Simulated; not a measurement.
## Eu: thickness series

Base system: Eu in the bcc (W type) structure (space group Im-3m, No. 229; ferromagnetic).

```
Eu
1.0
   -2.22359     2.22359     2.22359
    2.22359    -2.22359     2.22359
    2.22359     2.22359    -2.22359
Eu
1
Direct
  0.00000   0.00000   0.00000
```

Cartesian axes are those of the cell as printed.

Free-standing slabs (1 atom(s) a layer) normal to [110] with 15 Å of vacuum; in-plane cell held at bulk.

Level of theory: r2SCAN, PAW, 500 eV (no spin-orbit coupling).

Notes on the quantities. layer's space group: with vacuum.

| case | layer's space group | largest site moment | thickness between the outermost nuclei | shortest interatomic distance |
|---|---|---|---|---|
| base | – | 7.32 μB | – | 3.851 Å |
| 1 layer | Cmmm (No. 65) | 7.35 μB | – | 3.851 Å |
| 2 layers | Cmme (No. 67) | 7.29 μB | 2.81 Å | 3.587 Å |
| 3 layers | Cmmm (No. 65) | 7.30 μB | 6.17 Å | 3.803 Å |
| 4 layers | Cmme (No. 67) | 7.31 μB | 9.27 Å | 3.763 Å |
| 5 layers | Cmmm (No. 65) | 7.30 μB | 12.34 Å | 3.700 Å |
| 6 layers | Cmme (No. 67) | 7.31 μB | 15.61 Å | 3.774 Å |

Other magnetic orders, which the real material may have, were not ruled out. The state of the 4f shell was not checked for lower solutions. No phonon test of stability was made.
